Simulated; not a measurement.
(ZnS)4/(MgS)4 wurtzite (10-10) superlattice on MgS (ZnS and MgS held in this type, which need not be the stable form), space group Pmc2_1.

```
CELL_PARAMETERS angstrom
      4.05449     0.00000     0.00000
      0.00000     6.49278     0.00000
      0.00000     0.00000    26.92208
ATOMIC_POSITIONS crystal
  Zn 0.00000 0.99976 0.00115
  S  0.00000 0.36910 0.00421
  Zn 0.50000 0.49708 0.04173
  S  0.50000 0.86907 0.03833
  Zn 0.50000 0.99732 0.12061
  S  0.50000 0.36918 0.12384
  Zn 0.00000 0.49746 0.16121
  S  0.00000 0.86930 0.15814
  Zn 0.00000 0.99746 0.24038
  S  0.00000 0.36930 0.24345
  Zn 0.50000 0.49732 0.28098
  S  0.50000 0.86918 0.27775
  Zn 0.50000 0.99708 0.35986
  S  0.50000 0.36907 0.36326
  Zn 0.00000 0.49976 0.40045
  S  0.00000 0.86910 0.39738
  Mg 0.00000 0.99989 0.48355
  S  0.00000 0.38162 0.48357
  Mg 0.50000 0.50281 0.52658
  S  0.50000 0.88311 0.52719
  Mg 0.50000 0.00278 0.61404
  S  0.50000 0.38359 0.61364
  Mg 0.00000 0.50252 0.65719
  S  0.00000 0.88342 0.65744
  Mg 0.00000 0.00252 0.74440
  S  0.00000 0.38342 0.74415
  Mg 0.50000 0.50278 0.78755
  S  0.50000 0.88359 0.78796
  Mg 0.50000 0.00281 0.87502
  S  0.50000 0.38311 0.87440
  Mg 0.00000 0.49989 0.91805
  S  0.00000 0.88162 0.91802
```

All values below come from PBE (plane waves to 420 eV, PAW). Spin–orbit coupling is left out; PBE gaps are too small against experiment. Its k-point mesh 6×4×1, Fermi–Dirac width 0.01 eV.

Q: List the levels next to the gap at Γ of this cell's own (folded) zone, from the top of the valence band (the table ends after a fixed count of bands, which can cut a degenerate set).

A: 
```tsv
band	E − E_v (eV)
v4	-0.231
v3	-0.073
v2	-0.054
v1	0.000
c1	2.180
c2	2.864
c3	3.170
c4	3.304
```
